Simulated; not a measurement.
Rocksalt MgSe under load (space group R-3m), PBEsol with spin-orbit coupling, rigid bands run with an electronic-structure code. Condition of this run: uniaxial stress along [111] of 2 GPa (compression positive) (the target of the relaxation). Band gap 1.55 eV, N_c = 1.28e19 cm⁻³ and N_v = 1.56e19 cm⁻³ at 300 K, direction-averaged conductivity masses of 0.295 mₑ (electrons) and 0.556 mₑ (holes). Take k_BT = 0.02585 eV.

Problem. What thermal injection velocity √(2k_BT/πm) limits a ballistic channel?

Solution. 9.91e6 cm/s for electrons and 7.22e6 cm/s for holes, a ratio of √(m_h/m_e) = 1.37, for dilute carriers and averaged masses. Under this load the holes are much lighter along [111] than across it, so their velocity depends strongly on the channel's direction.

Problem. Find the intrinsic carrier density and the intrinsic Fermi level.

Solution. n_i = √(N_c N_v) exp(−E_g/2k_BT) ≈ 1.4e6 cm⁻³ (with the unrounded gap). The level lies (k_BT/2) ln(N_v/N_c) = 3 meV from mid-gap (positive towards the conduction band). Each 0.1 eV added to the gap lowers n_i by a factor of 6.9.

Problem. A film of it is 5 nm thick. Estimate the confinement energies in an infinite well.

Solution. ħ²π²/(2m t²) = 0.376 eV·nm²/(m/mₑ × t²) gives 51.0 meV for electrons and 27.1 meV for holes, so the gap would widen to about 1.63 eV. Finite barriers and nonparabolic bands lower this, and with several valleys or bands the heaviest mass along the normal sets the lowest level, not this average.

Rigid bands with the computed gap, which PBEsol underestimates, so the real n_i is far lower; masses take one relaxation time for all states.
